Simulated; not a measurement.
Start of a relaxation of (ZnS)2/(ZnSe)12 zinc blende (110) superlattice on ZnSe:

```yaml
crystal:
  lattice:
    - [4.05397, 0.00000, 0.00000]
    - [0.00000, 5.73216, 0.00000]
    - [0.00000, 0.00000, 28.02958]
  atoms:
    - { symbol: Zn, position: [0.00000, 0.00000, 0.00000] }
    - { symbol: S, position: [0.50000, 0.25000, 0.00000] }
    - { symbol: Zn, position: [0.50000, 0.50000, 0.06610] }
    - { symbol: S, position: [0.00000, 0.75000, 0.06610] }
    - { symbol: Zn, position: [0.00000, 0.00000, 0.13532] }
    - { symbol: Se, position: [0.50000, 0.25000, 0.13532] }
    - { symbol: Zn, position: [0.50000, 0.50000, 0.20763] }
    - { symbol: Se, position: [0.00000, 0.75000, 0.20763] }
    - { symbol: Zn, position: [0.00000, 0.00000, 0.27995] }
    - { symbol: Se, position: [0.50000, 0.25000, 0.27995] }
    - { symbol: Zn, position: [0.50000, 0.50000, 0.35226] }
    - { symbol: Se, position: [0.00000, 0.75000, 0.35226] }
    - { symbol: Zn, position: [0.00000, 0.00000, 0.42458] }
    - { symbol: Se, position: [0.50000, 0.25000, 0.42458] }
    - { symbol: Zn, position: [0.50000, 0.50000, 0.49689] }
    - { symbol: Se, position: [0.00000, 0.75000, 0.49689] }
    - { symbol: Zn, position: [0.00000, 0.00000, 0.56921] }
    - { symbol: Se, position: [0.50000, 0.25000, 0.56921] }
    - { symbol: Zn, position: [0.50000, 0.50000, 0.64153] }
    - { symbol: Se, position: [0.00000, 0.75000, 0.64153] }
    - { symbol: Zn, position: [0.00000, 0.00000, 0.71384] }
    - { symbol: Se, position: [0.50000, 0.25000, 0.71384] }
    - { symbol: Zn, position: [0.50000, 0.50000, 0.78616] }
    - { symbol: Se, position: [0.00000, 0.75000, 0.78616] }
    - { symbol: Zn, position: [0.00000, 0.00000, 0.85847] }
    - { symbol: Se, position: [0.50000, 0.25000, 0.85847] }
    - { symbol: Zn, position: [0.50000, 0.50000, 0.93079] }
    - { symbol: Se, position: [0.00000, 0.75000, 0.93079] }
```

Computed with PBE (plane waves to 420 eV, PAW). Scalar-relativistic, without spin–orbit coupling. Its k-point mesh 6×4×1, Fermi–Dirac width 0.01 eV.

Held fixed: cell quantities a, b, angles; free forces relaxed under 0.02 eV/Å.

Q: What does it relax into, and how much energy is released?

A: The energy falls by 0.074 eV, and the end has space group Pmn2_1, which the start had and the run cannot lower.

```yaml
crystal:
  lattice:
    - [4.05397, 0.00000, 0.00000]
    - [0.00000, 5.73216, 0.00000]
    - [0.00000, 0.00000, 28.04334]
  atoms:
    - { symbol: Zn, position: [0.00000, 0.01677, 0.00100] }
    - { symbol: S, position: [0.50000, 0.25078, 0.99978] }
    - { symbol: Zn, position: [0.50000, 0.51677, 0.06511] }
    - { symbol: S, position: [0.00000, 0.75078, 0.06633] }
    - { symbol: Zn, position: [0.00000, 0.99566, 0.13453] }
    - { symbol: Se, position: [0.50000, 0.25023, 0.13544] }
    - { symbol: Zn, position: [0.50000, 0.49789, 0.20803] }
    - { symbol: Se, position: [0.00000, 0.74896, 0.20754] }
    - { symbol: Zn, position: [0.00000, 0.99843, 0.27991] }
    - { symbol: Se, position: [0.50000, 0.24839, 0.28023] }
    - { symbol: Zn, position: [0.50000, 0.49881, 0.35242] }
    - { symbol: Se, position: [0.00000, 0.74880, 0.35229] }
    - { symbol: Zn, position: [0.00000, 0.99878, 0.42459] }
    - { symbol: Se, position: [0.50000, 0.24879, 0.42467] }
    - { symbol: Zn, position: [0.50000, 0.49886, 0.49694] }
    - { symbol: Se, position: [0.00000, 0.74886, 0.49688] }
    - { symbol: Zn, position: [0.00000, 0.99886, 0.56916] }
    - { symbol: Se, position: [0.50000, 0.24886, 0.56922] }
    - { symbol: Zn, position: [0.50000, 0.49878, 0.64152] }
    - { symbol: Se, position: [0.00000, 0.74879, 0.64143] }
    - { symbol: Zn, position: [0.00000, 0.99881, 0.71368] }
    - { symbol: Se, position: [0.50000, 0.24880, 0.71382] }
    - { symbol: Zn, position: [0.50000, 0.49843, 0.78619] }
    - { symbol: Se, position: [0.00000, 0.74839, 0.78588] }
    - { symbol: Zn, position: [0.00000, 0.99789, 0.85808] }
    - { symbol: Se, position: [0.50000, 0.24896, 0.85857] }
    - { symbol: Zn, position: [0.50000, 0.49566, 0.93157] }
    - { symbol: Se, position: [0.00000, 0.75023, 0.93067] }
```
